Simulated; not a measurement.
Base system: ReTe$_{2}$ in the CdI2 type structure (space group P-3m1, No. 164; a = 3.749 Å, c = 5.977 Å).

Calculations: unnamed code, PBE-D3(BJ), PAW, cutoff 420 eV, no spin-orbit coupling.

Before the change:

```
Quantity            Value
---------------  --------
C/a ratio           1.594
Volume per atom  24.26 Å³
```

One thing is altered: Ga takes the place of Te on all its sites, then cell and atoms are relaxed.

Tabulated Pauling electronegativity and covalent radius: Te 2.10, 1.38 Å; Ga 1.81, 1.22 Å.

Task: How does this affect the c/a ratio?

Result: The c/a ratio grows by 0.668 (1.594 → 2.262).

Task: What does the calculation give for the volume per atom after the change?

Result: The volume per atom falls by 9.11 Å³, from 24.26 Å³ to 15.14 Å³.

Swap products start from the parent's structure and symmetry; they can be hypothetical, and stability was not tested. Both ReTe2 and Ga2Re were run without spin polarisation. ReTe2 in this structure type is a model phase that may not exist. Ga2Re changed shape or symmetry markedly on relaxing and may have left the parent's structure type. The program warned that a D3 coordination switch lies within reach, so dispersion energies are less smooth here.
